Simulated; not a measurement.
Subject: the formation energy of AgW (P4/mmm) from the elements. Reaction: W (bcc) + Ag (fcc) → AgW (P4/mmm). Negative: the products are lower in energy. The value is per atom of the solid.

AgW (P4/mmm), 2 atoms in the cell; this is a structure built by hand that this text hasn't matched to a measured one; spin state with PBE: run without spin, k-point mesh 16×16×12 on the run's own vectors.
```
CELL_PARAMETERS angstrom
      2.69452     0.00000     0.00000
      0.00000     2.69452     0.00000
      0.00000     0.00000     4.55530
ATOMIC_POSITIONS crystal
  Ag 0.00000 0.00000 0.00000
  W  0.50000 0.50000 0.50000
```

W (bcc, Im-3m), 1 atom in the cell; spin state with PBE: run without spin, k-point mesh 26×26×26 on the run's own vectors. Conventional cell: a = 3.184 Å, b = 3.184 Å, c = 3.184 Å, α = 90.00°, β = 90.00°, γ = 90.00°.

Ag (fcc, Fm-3m), 1 atom in the cell, k-point mesh 26×26×26 on the run's own vectors. Conventional cell: a = b = c = 4.1479 Å, α = β = γ = 90.00°.

Plane-wave PAW calculations with the program, its default PAW set, cutoff 500 eV. The structures are at rest with PBE; other levels are single points on them. Neutral cells; Fermi-Dirac smearing of at most 0.10 eV in the solids, energies taken to zero width. The lattices are those relaxed with PBE, so at other levels the solids can be strained. A dispersion term (D3(BJ), or D4 for r2SCAN) was computed beside these levels and is taken off wherever the name lacks it. Static lattices, no vibrational contributions. The runs are scalar-relativistic, without spin-orbit coupling.

What value does r2SCAN give?

0.76 eV/atom, for W (bcc) + Ag (fcc) → AgW (P4/mmm).
